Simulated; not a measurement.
FeNi (R-3m): band-structure transport figures

Input:

```
FeNi
1.0
    1.23372     0.71229     4.06899
   -1.23372     0.71229     4.06899
    0.00000    -1.42458     4.06899
Fe Ni
1 1
Direct
  0.00000   0.00000   0.00000
  0.50000   0.50000   0.50000
```
The run started spin-polarised and ended ferromagnetic, with 3.08 μB per cell.

All values below come from PBEsol, rigid bands (plane waves, PAW, scalar-relativistic). Cell: cell and atoms relaxed with PBEsol.

```json
{
 "density of states at the Fermi level": "1.69 states/(eV·cell), both spins",
 "bare Sommerfeld coefficient": "1.99 mJ/(mol of atoms·K²)",
 "drude_plasma_energy": "6.4 (x), 6.4 (y), 5.5 (z) eV",
 "root-mean-square Fermi velocity": "4.3e5 m/s",
 "resistivity times τ": "12.0 (x), 12.0 (y), 16.4 (z) ×10⁻²² Ω·m·s",
 "spin_polarisation_of_the_density_of_states": "-0.44",
 "spin polarisation of the conductivity (equal τ)": "0.17"
}
```

A metal at this level (no band gap); rigid bands, thermally averaged at 300 K, both spins. The ferromagnetic order is imposed at its 0 K moment, whatever the Curie temperature. Spin-orbit coupling is left out. τ is one relaxation time for all states.

Computed structure with no diffraction record at hand here (it may be known, metastable or hypothetical): FeNi (R-3m).
